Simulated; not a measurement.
MgSe: transverse stress against strain

MgSe (rock salt, Fm-3m, 20.230 Å³/atom at rest, cube axes along x, y and z) under a strain ε along a cube axis (axis z), the other axes held. PBEsol in a plane-wave DFT program (PAW, default set), 420 eV, 10×10×10 Γ-centred mesh, Fermi-Dirac smearing 0.05 eV; ions are relaxed within the symmetry of each cell. Stress is positive for a compressed cell.

Here s stands for strain and y for stress xx.

```
strain (%)  stress xx (GPa)
----------  ---------------
-3.00                     ?
-1.50                  0.53
-1.00                  0.35
-0.50                  0.17
0.00                   0.00
0.50                  -0.16
1.00                  -0.33
1.50                  -0.49
```

Fit y against s with a straight line, and predict the withheld value at s = -3.00.

Means: s 0, y 0.010. About the means, the sum of products is -2.3750 and the sum of squares of s is 7.0000; the slope is their ratio. Least squares gives y = 0.010 - 0.3393·s. Residuals (row less fit): 0.011, 0.001, -0.010, -0.010, 0.000, -0.001, 0.009; standard error 0.009 (degrees of freedom: 5). The slope gives the elastic constant C12 = 34 ± 0.3 GPa. At the withheld row, y = 0.010 - 0.3393 × (-3.0) = 1.028 GPa. The calculation gives 1.09 GPa, 0.062 GPa above the prediction (3.9 % of the range of y in the table). The row lies outside the fitted rows, so this is an extrapolation. From the scatter of the fitted rows alone, a prediction at this place has a standard error of 0.014 GPa, so the miss is 4.4 times that.

One order more, fitted to all 13 runs of the series, follows each within 0.01, so the miss is the next term of a smooth law. Rows are the converged runs of the series near zero and its far end; series whose fitted rows scatter by over a few per cent of the range, as at a crossing or softening among them, aren't shown in this form. Most that stay on the fit to the last digits aren't either.
